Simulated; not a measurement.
**By hand: formation energy of the neutral B_i in TiSi2 (Fddd)**

Consider the formation energy of the neutral B_i in TiSi2 (Fddd). Reaction: B (R-3m) + 16 TiSi2 (Fddd) → cell A.

A: a supercell of 48 sites of TiSi2 (Fddd) with B off the lattice sites (4 Si at 2.00–2.05 Å and 4 Ti at 2.49–2.64 Å); an odd number of electrons; spin state with PBE: no moments.

The program with PAW potentials; structures come from PBE relaxations, nuclei static, no net charge. The program runs with its default PAW set. Other levels take these structures. The lattices are those relaxed with PBE, so at other levels the solids can be strained, which adds to the spread. Larger cells are relaxed from a start prepared with the learned potential CHGNet, on a coarser mesh till forces fall under 0.03 eV/Å, which some starts already meet. A dispersion term (D3(BJ), or D4 for r2SCAN) was computed beside these levels and is taken off wherever the name lacks it. The PAW files were made for PBE and serve at the other functionals too. Space groups of crystals are read within 0.01 Å. Mesh and cell size may move defect energies by 0.1 eV or more. The value holds for the reservoirs listed; other chemical potentials shift it. Cell A has symmetry P2 within 0.02 Å and got no random move, so less symmetric positions, which may lie lower, weren't tried.

Total energies of the cells in eV, at zero smearing width. They compare only within one column; the weights balance every element.

```json
[
 {"cell": "A: TiSi2:B_i", "atoms": "49", "weight": "+1", "r2SCAN": "-60701.29618", "r2SCAN+D4": "-60708.12080"},
 {"cell": "B (R-3m)", "atoms": "12", "weight": "−1/12", "r2SCAN": "-1878.64446", "r2SCAN+D4": "-1879.72278"},
 {"cell": "TiSi2 (Fddd)", "atoms": "48", "weight": "−1", "r2SCAN": "-60545.40597", "r2SCAN+D4": "-60552.04436"}
]
```

r2SCAN: (-60701.29618) − 1/12 × (-1878.64446) − (-60545.40597) = 0.663 eV.

r2SCAN+D4: (-60708.12080) − 1/12 × (-1879.72278) − (-60552.04436) = 0.567 eV.

What follows from the r2SCAN value: With the reservoirs of the reaction as written, and without entropy terms or charged states, the share of sites that hold the defect in equilibrium is exp(−0.66 eV/k_BT) = 4.7×10^-4 at 1000 K.
